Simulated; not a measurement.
## BaTiO3, response to strain

Take tetragonal BaTiO₃ (space group P4mm, No. 99) as the base. This is the room-temperature ferroelectric phase; the low-temperature ground state is rhombohedral.

```xyz
5
Lattice="3.9722 0.0000 0.0000 0.0000 3.9722 0.0000 0.0000 0.0000 4.1130" Properties=species:S:1:pos:R:3 pbc="T T T"
Ti     1.9861     1.9861     1.8605
Ba     0.0000     0.0000     3.8425
O      1.9861     1.9861     3.6818
O      1.9861     0.0000     1.6951
O      0.0000     1.9861     1.6951
```

Cartesian axes are those of the cell as printed.

Strains are applied to the cell and the atoms relax only within the symmetry that is left, which keeps the polarisation along z even where another direction might be lower in energy; under biaxial strain the out-of-plane vector relaxes too; under stress the whole cell relaxes.

All numbers come from r2SCAN, no SOC.

Notes on the quantities. pressure: mean of the normal stresses, compression positive; energy relative to the base: free energy F.

```tsv
case	pressure	energy relative to the base	smallest direct gap
base	0.00 GPa	0 meV/atom	2.70 eV
biaxial strain −0.81 %, plane normal [001], relaxed out of plane	1.55 GPa	+1.5 meV/atom	2.80 eV
biaxial strain −0.56 %, plane normal [001], relaxed out of plane	1.07 GPa	+0.7 meV/atom	2.77 eV
isotropic strain −2.12 %	10.98 GPa	+26 meV/atom	2.65 eV
isotropic strain −0.31 %	1.37 GPa	+0.5 meV/atom	2.70 eV
uniaxial strain ε_xx = +0.43 %	-0.72 GPa	+0.2 meV/atom	2.69 eV
uniaxial strain ε_yy = +4.80 %	___	+24 meV/atom	___
uniaxial stress, 3 GPa compression along z	–	+3.1 meV/atom	2.52 eV
```

Problem. What belongs in the blanks?

Solution. 
- uniaxial strain ε_yy = +4.80 %, pressure: -6.51 GPa
- uniaxial strain ε_yy = +4.80 %, smallest direct gap: 2.59 eV

Stability under load was not tested beyond the relaxation. All final runs are without spin polarisation.
